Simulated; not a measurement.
Worked example: self-consistent single point of BaCd₂P₂ (P-3m1, 5 atoms in the cell) in the unnamed code.

Method of the run: LDA (PW92) with spin-orbit coupling, PAW files made with PBE (plane waves; the unnamed code).

```
Ba(CdP)2
1.0
    4.39505     0.00000     0.00000
   -2.19752     3.80622     0.00000
    0.00000     0.00000     7.54251
Ba Cd P
1 2 2
Direct
  0.00000   0.00000   0.00000
  0.66667   0.33333   0.36969
  0.33333   0.66667   0.63031
  0.66667   0.33333   0.73157
  0.33333   0.66667   0.26843
```

Reference input (self-consistent single point, DFT, LDA (PW92), plane waves, PAW files made with PBE): kpoints.mp_grid.grid = 5 5 3; hamiltonian.xc = lda; hamiltonian.pseudopotentials = {kind: paw} (an earlier, softer set of the program's PAW files); scf.occupations.method = fermi_dirac; scf.occupations.width = 0.01 eV. This run's input differs from it in these lines:

Unnamed-code input:
```diff
@@ -18,3 +18,6 @@
     paw: { folder: ./paw }
-    kind: paw
+    kind: paw_fr
+magnetization:
+  noncollinear: true
+  spin_orbit: true
 scf:
```

Log, with long lists cut:

```
SCF iter   1: F=—  HF=-23484.671884 eV  |F-HF|=—  |Δ(HF+E_count)|=         —  Δρ=5.40e-2  dr2=2.02e1  dr2_m=0.00e0 (ungated)  ethr=3.10e-3  |M|=0.00e0 ∫|m|=0.00e0 μB  |m|>n=0.0e0 m-floor=0.0e0 τ_xc=0.0e0  β_m=0.30  ⟨swp⟩=9.8  Hψ=2353  notcnv=0  defer=10
all-band conjugate gradients solve this SCF's bands
preconditioner: auto → Resta (q_TF=auto, 2.410 Å⁻¹)
   [... lines left out ...]
SCF iter   8: F=—  HF=-23480.403650 eV  |F-HF|=—  |Δ(HF+E_count)|=   9.05e-5  Δρ=2.23e-5  dr2=1.56e-6  dr2_m=0.00e0 (ungated)  ethr=4.27e-8  |M|=0.00e0 ∫|m|=0.00e0 μB  |m|>n=0.0e0 m-floor=0.0e0 τ_xc=0.0e0  β_m=0.98  ⟨swp⟩=2.0  Hψ=502  notcnv=0  defer=76
SCF iter   9: F=-23480.403650 eV  HF=-23480.403650 eV  |F-HF|=1.62e-8  |Δ(HF+E_count)|=   2.60e-7  Δρ=5.25e-6  dr2=7.59e-8  dr2_m=0.00e0 (ungated)  ethr=1.67e-10  |M|=0.00e0 ∫|m|=0.00e0 μB  |m|>n=0.0e0 m-floor=0.0e0 τ_xc=0.0e0  ⟨swp⟩=14.6  Hψ=2513  notcnv=0
SCF 1 converged in 9 iterations: F = -23480.403650 eV  dr2 = 7.59e-8
Magnetization: |M| = 0.0000 μB,  M = (+0.0000, +0.0000, +0.0000) μB
Absolute magnetization: 0.0000 μB (∫|m|)
  site 0: m = (+0.0000, +0.0000, +0.0000) μB, |m| = 0.0000 μB  (R = 1.34 Å)
  site 1: m = (+0.0000, +0.0000, +0.0000) μB, |m| = 0.0000 μB  (R = 1.09 Å)
  site 2: m = (+0.0000, +0.0000, +0.0000) μB, |m| = 0.0000 μB  (R = 1.09 Å)
  site 3: m = (+0.0000, +0.0000, +0.0000) μB, |m| = 0.0000 μB  (R = 1.09 Å)
  site 4: m = (+0.0000, +0.0000, +0.0000) μB, |m| = 0.0000 μB  (R = 1.09 Å)
Free energy (F): -23480.403650 eV
Internal energy: -23480.403650 eV  (E = F + TS)
E sigma→0 (E₀):  -23480.403650 eV
Fermi energy:    9.669787 eV
--- Forces (eV/Å), atoms counted from 1 ---
  atom   1  Ba    -0.00000000    -0.00000000     0.00000000
   [... lines left out ...]
  atom   5  P     -0.00000000     0.00000000    -0.03189499
--- Stress (GPa, compression-positive) ---
       -3.096860      -0.000000       0.000000
        0.000000      -3.096860      -0.000000
       -0.000000       0.000000      -3.083230
  P = ⅓ Tr σ = -3.0923 GPa (-30.923 kbar)
  The stress holds the Pulay correction. Without it, at fixed plane waves, as pw.x and ABINIT print it: P = -3.1337 GPa
```

The run converged in 9 iterations. Against the reference run the pressure hardly changes (-3.04 to -3.09 GPa), the largest force goes from 0.037 to 0.032 eV/Å and the gap on the mesh goes from 0.614 to 0.591 eV.

The starting cell comes from a database of computed structures (which also holds hypothetical and non-ambient phases and stackings), without a prior relaxation at this level. Its lattice was rescaled by a random factor within 2.5 % of one. With a pressure of about -3 GPa the cell is away from its equilibrium volume at this level. The unnamed code's pressure includes its estimate of the finite-basis (Pulay) stress.
